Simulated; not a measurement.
The reference is a 12-atom supercell of Au in the fcc (Cu type) structure (space group Fm-3m, No. 225; a = 4.083 Å) at its relaxed geometry.

Computed with PBEsol (PAW, scalar-relativistic without spin-orbit coupling).

Before the change:

| Property | Result |
|---|---|
| Pressure | -0.1 GPa |

Perturbation: one H atom is added in an open site, starting 2.04 Å from the nearest host atom, atoms relaxed at fixed cell, starting from a slightly rattled geometry.

### Question
How does this affect the largest displacement of a host atom from its site in the perfect cell, final site of the added atom and pressure?

### Answer
The largest displacement of a host atom from its site in the perfect cell is 0.06 Å; the final site of the added atom is 3 Au at 1.87 Å (trigonal pyramidal); the pressure grows by 3.5 GPa, from -0.1 GPa to 3.4 GPa.

In so small a cell the defect repeats every few ångströms: this is an ordered compound, not a dilute defect. The final runs are not spin-polarised. The defect cell is not spin-polarised.
